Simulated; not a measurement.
We look at the formation energy of Cu3N (Pm-3m) from the elements. Reaction: 3 Cu (fcc) + 1/2 N2 (gas) → Cu3N (Pm-3m). The sign is products less reactants. The value is per atom of the solid.

Cu3N (Pm-3m), 4 atoms in the cell; spin state with PBE: run without spin, k-point mesh 12×12×12 on the run's own vectors.
```yaml
crystal:
  lattice:
    - [3.82702, 0.00000, 0.00000]
    - [0.00000, 3.82702, 0.00000]
    - [0.00000, 0.00000, 3.82702]
  atoms:
    - { symbol: Cu, position: [0.00000, 0.00000, 0.50000] }
    - { symbol: Cu, position: [0.50000, 0.00000, 0.00000] }
    - { symbol: Cu, position: [0.00000, 0.50000, 0.00000] }
    - { symbol: N, position: [0.00000, 0.00000, 0.00000] }
```

Cu (fcc, Fm-3m), 1 atom in the cell; spin state with PBE: run without spin, k-point mesh 28×28×28 on the run's own vectors. Conventional cell: a = b = c = 3.629 Å, α = β = γ = 90.00°.

An isolated N2 molecule (singlet) in a box of 11 × 11 × 13 Å.

Plane-wave PAW calculations with the program, its PAW set soft_1, cutoff 420 eV. The structures are at rest with PBE; other levels are single points on them. HSE06 runs on coarser k-point meshes, mended by the PBE difference between the two meshes. Some cells are metallic or hold partly filled levels, where a hybrid on a coarse mesh is less sure. Neutral cells; Fermi-Dirac smearing of at most 0.10 eV in the solids, energies taken to zero width. The lattices are those relaxed with PBE, so at other levels the solids can be strained. A dispersion term (D3(BJ), or D4 for r2SCAN) was computed beside these levels and is taken off wherever the name lacks it. Nuclei at rest; no vibrational terms. The d electrons get no Hubbard U. The state moves with the level: Cu3N (Pm-3m) is free of partly filled levels with HSE06 but metallic or partly filled with PBE.

Give the value at the level HSE06.

0.20 eV/atom, for 3 Cu (fcc) + 1/2 N2 (gas) → Cu3N (Pm-3m).
